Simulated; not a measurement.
# PBE against PBEsol: PbTiO3, pressure 22.5 GPa

Base system: PbTiO3 in the cubic perovskite structure (space group Pm-3m, No. 221; a = 3.967 Å).

(Cell as relaxed with PBE.)

Levels (PAW, earlier PAW set): PBE (420 eV, spin-orbit coupling left out); PBEsol (420 eV, without spin-orbit coupling).

Each level relaxes its own structure.

| base | PBE | PBEsol |
|---|---|---|
| volume per atom | 12.48 Å³ | 12.04 Å³ |
| lattice parameter a | 3.967 Å | 3.920 Å |
| band gap | 1.66 eV | 1.58 eV |

It is then changed as follows: a hydrostatic pressure of 22.5 GPa.

```csv
quantity,PBE,PBEsol
"valley order (the lowest conduction-band minima on the path, energy above the VBM, named in the base's zone)","X along ⟨100⟩ 1.51 eV; a point along ⟨100⟩, about 0.7 Å⁻¹ from Γ 1.51 eV; Γ 1.51 eV; a point along ⟨111⟩, about 0.7 Å⁻¹ from Γ 2.64 eV","X along ⟨100⟩ 1.39 eV; a point along ⟨111⟩, about 0.7 Å⁻¹ from Γ 2.56 eV"
shift of the gap caused by the change,-0.16 eV,-0.19 eV
volume per atom,11.26 Å³,10.95 Å³
```

Both levels have a lowest minimum at X; PBE's three entries at 1.51 eV, from Γ to X, are ties on a nearly flat band, so their order means nothing; PBE's shift of the gap caused by the change lies 0.03 eV above PBEsol's; PBE's volume per atom lies 0.31 Å³ above PBEsol's (2.8 %). Neither level is exact; PBEsol is the comparison here, not a measurement.

Spin-orbit coupling, missing from the scalar runs, can matter with Pb. Load acts through the strain it causes; cell and atoms are relaxed under it. Stability against distortions was not tested. Competing high-pressure phases were not computed. The final runs are not spin-polarised. Many cubic perovskites are stable only at high temperature; tilts and polar distortions were not tested. This is not the structure that PbTiO3 has at room temperature and ambient pressure.
